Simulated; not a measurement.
Starting structure for F on the 1x1 (100) surface of monoclinic HfO2 (cut with top plane 2 O), one in a 1x1 cell, started at the site 'bridge O-O (span 5.2 Å)'.

Host crystal: monoclinic HfO2, with a band gap (PBE, scalar-relativistic without spin-orbit coupling).

```
CELL_PARAMETERS angstrom
      5.21201     0.00000     0.00000
      0.00000     5.35246     0.00000
      0.00000     0.00000    28.50000
ATOMIC_POSITIONS crystal
  O  0.18629 0.86339 0.33630
  O  0.31371 0.36339 0.33630
  Hf 0.07292 0.16028 0.37287
  Hf 0.42708 0.66028 0.37287
  O  0.73895 0.90072 0.39944
  O  0.76105 0.40072 0.39944
  O  0.24321 0.43921 0.42373
  O  0.25679 0.93921 0.42373
  Hf 0.55357 0.17504 0.45058
  Hf 0.94643 0.67504 0.45058
  O  0.66702 0.50181 0.48738
  O  0.83298 0.00181 0.48738
  O  0.16702 0.67450 0.51262
  O  0.33298 0.17450 0.51262
  Hf 0.05357 0.00128 0.54942
  Hf 0.44643 0.50128 0.54942
  O  0.74321 0.73711 0.57627
  O  0.75679 0.23711 0.57627
  O  0.23895 0.27559 0.60056
  O  0.26105 0.77559 0.60056
  Hf 0.57292 0.01603 0.62713
  Hf 0.92708 0.51603 0.62713
  O  0.68629 0.31293 0.66370
  O  0.81371 0.81293 0.66370
  F  0.18629 0.31293 0.68476
```

Calculation: PBE (plane waves to 420 eV, PAW).

Set-up: 25 atoms, 9.3 Å thick at the start under the adsorbate (thin: gaps and levels are the slab's own); mesh 4x4x1; 0.01 eV smearing; dipole correction on; 12 atoms held, the rest relaxed; no symmetry held; spin-polarised, no spin-orbit, no U, no dispersion correction. Held atoms (counted from 1): 1, 2, 3, 4, 5, 6, 7, 8, 9, 10, 11, 12.

Question: Which atoms move most when this structure relaxes, how far, and what energy is gained?

Answer: the energy falls by 1.31 eV. The run ends with a moment of 1.0 μB a cell, a value that depends on the mesh. At the end it is bonded to Hf. In PBE it is, or lies within 0.03 eV of, the lowest of the starts that converged. Moves over a fifth of the largest (Å, atoms counted from 1):

```tsv
atom	Δx	Δy	Δz
F25	0.13	1.05	0.04
O24	-0.39	-0.20	0.13
O23	0.18	-0.30	0.12
Hf22	0.17	-0.05	0.29
```

Path of the relaxation:

```json
[
 {"step": "1", "E − E_final (eV)": "1.310", "largest force component (eV/Å)": "2.722"},
 {"step": "3", "E − E_final (eV)": "0.454", "largest force component (eV/Å)": "2.235"},
 {"step": "4", "E − E_final (eV)": "0.181", "largest force component (eV/Å)": "0.379"},
 {"step": "6", "E − E_final (eV)": "0.044", "largest force component (eV/Å)": "0.402"},
 {"step": "8", "E − E_final (eV)": "0.020", "largest force component (eV/Å)": "0.216"},
 {"step": "10", "E − E_final (eV)": "0.004", "largest force component (eV/Å)": "0.061"},
 {"step": "11", "E − E_final (eV)": "0.001", "largest force component (eV/Å)": "0.048"},
 {"step": "14", "E − E_final (eV)": "0.000", "largest force component (eV/Å)": "0.012"}
]
```
